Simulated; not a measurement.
By PBEsol, the system below comes out a metal.

A figure of merit of an interconnect metal is its ballistic conductance per area.

Given:

```
CELL_PARAMETERS angstrom
      4.44771     0.00000     0.00000
     -2.22386     3.85183     0.00000
      2.22386     1.28394     1.78017
ATOMIC_POSITIONS crystal
  Sb 0.00000 0.00000 0.00000
```

This is antimony in a simple cubic structure, not its stable rhombohedral (A7) phase, which is a semimetal. The cell is strained (lengths across the current scaled by 1.02, ions clamped); by PBEsol it stands under a pressure of -3.4 GPa.

The current flows along the normal of the first two printed cell vectors, the (111) (indices of the unstrained crystal) plane of the conventional cell. No spin-orbit coupling; the value is a mean over 0.1 eV about the Fermi level.

Question: State the ballistic conductance per area according to the program with PBEsol.

Answer: 1.2 × 10¹⁵ S/m² for both spins.
